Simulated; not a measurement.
A self-consistent single point of CrIn3 (R-3m, 12 atoms in the cell) with the unnamed code.

Method: LDA (PW92), PAW files made with PBE (plane waves; the unnamed code).

The change in words: 3 x 1 x 1 supercell, mesh divided and rounded up; kpoints.mp_grid.grid: 8 8 8 → 3 8 8. Reference geometry:
```xyz
4
Lattice="1.5555 0.8980 10.2830 -1.5555 0.8980 10.2830 0.0000 -1.7961 10.2830" Properties=species:S:1:pos:R:3 pbc="T T T"
Cr     0.0000     0.0000     0.0000
In     0.0000     0.0000    22.7110
In     0.0000     0.0000     8.1381
In     0.0000     0.0000    15.4245
```
Moments meant for the start (each program seeds them in its own way; μB, in the order of the atoms Cr In In In): 3.0 0.0 0.0 0.0.

Reference input (self-consistent single point, DFT, LDA (PW92), plane waves, PAW files made with PBE): kpoints.mp_grid.grid = 8 8 8; hamiltonian.xc = lda; hamiltonian.pseudopotentials = {kind: paw} (the program's default PAW files); magnetization.spin_polarized = true; scf.occupations.method = cold; scf.occupations.width = 0.05 eV. This run's input differs from it in these lines:

Unnamed-code input:
```diff
@@ -2,3 +2,3 @@
   lattice:
-    - [1.555465, 0.898048, 10.283010]
+    - [4.666395, 2.694144, 30.849030]
     - [-1.555465, 0.898048, 10.283010]
@@ -7,7 +7,15 @@
     - { symbol: Cr, position: [0.000000, 0.000000, 0.000000], spin: 3.0 }
-    - { symbol: In, position: [0.736197, 0.736197, 0.736197] }
-    - { symbol: In, position: [0.263803, 0.263803, 0.263803] }
+    - { symbol: Cr, position: [0.333333, 0.000000, 0.000000], spin: 3.0 }
+    - { symbol: Cr, position: [0.666667, 0.000000, 0.000000], spin: 3.0 }
+    - { symbol: In, position: [0.245399, 0.736197, 0.736197] }
+    - { symbol: In, position: [0.578732, 0.736197, 0.736197] }
+    - { symbol: In, position: [0.912066, 0.736197, 0.736197] }
+    - { symbol: In, position: [0.087934, 0.263803, 0.263803] }
+    - { symbol: In, position: [0.421268, 0.263803, 0.263803] }
+    - { symbol: In, position: [0.754601, 0.263803, 0.263803] }
+    - { symbol: In, position: [0.166667, 0.500000, 0.500000] }
     - { symbol: In, position: [0.500000, 0.500000, 0.500000] }
+    - { symbol: In, position: [0.833333, 0.500000, 0.500000] }
 kpoints:
-  mp_grid: { grid: [8, 8, 8] }
+  mp_grid: { grid: [3, 8, 8] }
 hamiltonian:
```

Output (repeated stretches shortened):

```
SCF iter   1: F=—  HF=-59083.031957 eV  |F-HF|=—  |Δ(HF+E_count)|=         —  Δρ=6.13e-2 (↑6.13e-2 ↓2.08e-2)  dr2=1.63e1  dr2_m=2.20e0  M=5.346 μB ∫|m|=5.900 μB  β_m=0.30  ethr=3.10e-3  ⟨swp⟩=6.1  Hψ=42461  notcnv=0  defer=86
Mixer restart at iter 1: flushing history
all-band conjugate gradients solve this SCF's bands
preconditioner: auto → Kerker (q_TF=auto, 2.516 Å⁻¹)
   [... lines left out ...]
SCF iter  17: F=—  HF=-59078.923767 eV  |F-HF|=—  |Δ(HF+E_count)|=   4.13e-6  S|Δr|=    0.00e0  Δρ=3.04e-6 (↑3.04e-6 ↓2.11e-6)  dr2=1.01e-7  dr2_m=5.58e-9  M=8.345 μB ∫|m|=8.932 μB  β_m=0.85  ethr=6.29e-11  ⟨swp⟩=9.7  Hψ=63063  notcnv=0
SCF iter  18: F=-59078.923767 eV  HF=-59078.923767 eV  |F-HF|=1.94e-9  |Δ(HF+E_count)|=   2.13e-9  S|Δr|=    0.00e0  Δρ=7.95e-7 (↑7.95e-7 ↓5.70e-7)  dr2=4.05e-9  dr2_m=6.08e-10  M=8.345 μB ∫|m|=8.931 μB  ethr=6.29e-11  ⟨swp⟩=3.0  Hψ=23065  notcnv=0
SCF 1 converged in 18 iterations: F = -59078.923767 eV  dr2 = 4.05e-9
WARN: an SCF from ferrimagnetic starting moments (-3.00, 3.00, 3.00, 0.00, 0.00, 0.00, 0.00, 0.00, 0.00, 0.00, 0.00, 0.00 Bohr magnetons, atom by atom) was not …
   [... lines left out ...]
Absolute magnetization: 8.9381 μB (∫|ρ↑−ρ↓|, with the PAW one-centre terms)
Free energy (F): -59078.923767 eV
Fermi energy:    11.807440 eV
   [... lines left out ...]
  atom  12  In    -0.00000000     0.00000000     0.00000000
--- Stress (GPa, compression-positive) ---
       -0.860949       0.348617       0.184498
        0.348617      -1.263497       0.106520
        0.184497       0.106519      -4.499620
  P = ⅓ Tr σ = -2.2080 GPa (-22.080 kbar)
  The stress holds the Pulay correction. Without it, at fixed plane waves, as pw.x and ABINIT print it: P = -2.2301 GPa
```

The run converged in 18 iterations. Against the reference run the free energy falls by 2.2 meV/atom, the pressure goes from -2.38 to -2.21 GPa, the largest force goes from 0.021 to 0.045 eV/Å and the size of the net moment hardly changes (0.67 to 0.70 μB/atom). The crystal and its ferromagnetic order are the same in both runs, so these differences are mainly k-point sampling errors and no physical effect of the larger cell: 3 points along the tripled axis don't match the reference's 8 along the single one.

The starting cell comes from a database of computed structures (which also holds hypothetical and non-ambient phases and stackings), without a prior relaxation at this level. The magnetic order is the one reached from the typed start; others were not searched systematically. The program warned that, by what it read of turns of the moments, another magnetic order lies lower. The unnamed code's pressure includes its estimate of the finite-basis (Pulay) stress.

Cost on one core of a shared machine: roughly 3 min.
